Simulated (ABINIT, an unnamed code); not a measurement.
An ABINIT input for a self-consistent single point of Hf3Co (Pm-3m, 4 atoms in the cell) (DFT, LDA (PW92), plane waves, PAW (JTH v2.0 LDA PAW)):

```
# Hf3Co, JTH v2.0 LDA PAW
pp_dirpath "./"
pseudos "Hf.LDA_PW-JTH.xml, Co.LDA_PW-JTH.xml"
acell 3*1.0
rprim
         8.0167284467    0.0000000000    0.0000000000
         0.0000000000    8.0167284467    0.0000000000
         0.0000000000    0.0000000000    8.0167284467
natom 4
ntypat 2
znucl 72 27
typat 1 1 1 2
xcart
         0.0000000000    2.1211350000    2.1211350000
         2.1211350000    0.0000000000    2.1211350000
         2.1211350000    2.1211350000    0.0000000000
         0.0000000000    0.0000000000    0.0000000000
      Angstrom
ecut 30
pawecutdg 60
ixc 7
nsppol 2
spinat
      0 0 0
      0 0 0
      0 0 0
      0 0 3
occopt 7
tsmear 0.00367493
nband 36
kptopt 1
ngkpt 6 6 6
nshiftk 1
shiftk 0 0 0
nstep 50
tolvrs 1.0e-11
prtwf 0
prtden 0
prtvol 1
```

Question: Give the unnamed-code input for the same structure, mesh, smearing and functional.

Answer: One input that does it (others would too):

Unnamed-code input:
```yaml
crystal:
  lattice:
    - [4.242270, 0.000000, 0.000000]
    - [0.000000, 4.242270, 0.000000]
    - [0.000000, 0.000000, 4.242270]
  atoms:
    - { symbol: Hf, position: [0.000000, 0.500000, 0.500000] }
    - { symbol: Hf, position: [0.500000, 0.000000, 0.500000] }
    - { symbol: Hf, position: [0.500000, 0.500000, 0.000000] }
    - { symbol: Co, position: [0.000000, 0.000000, 0.000000], spin: 3.0 }
basis:
  ecutwfc: 30.9 Ry
kpoints:
  mp_grid: { grid: [6, 6, 6] }
hamiltonian:
  xc: lda
  pseudopotentials: { paw: { folder: ./paw }, kind: paw }
magnetization:
  spin_polarized: true
scf:
  occupations: { method: gaussian, width: 0.0073 Ry }
output:
  forces: true
  eigenvalues: true
  stress: true
```

Basis, cutoffs, solver keys and any potentials are the target program's own. This input uses DFT, LDA (PW92), plane waves, PAW files made with PBE. LDA parametrisations can differ slightly between programs. The width in Ry is rounded to four decimals.

The starting cell comes from a database of computed structures (which also holds hypothetical and non-ambient phases and stackings), without a prior relaxation at this level.
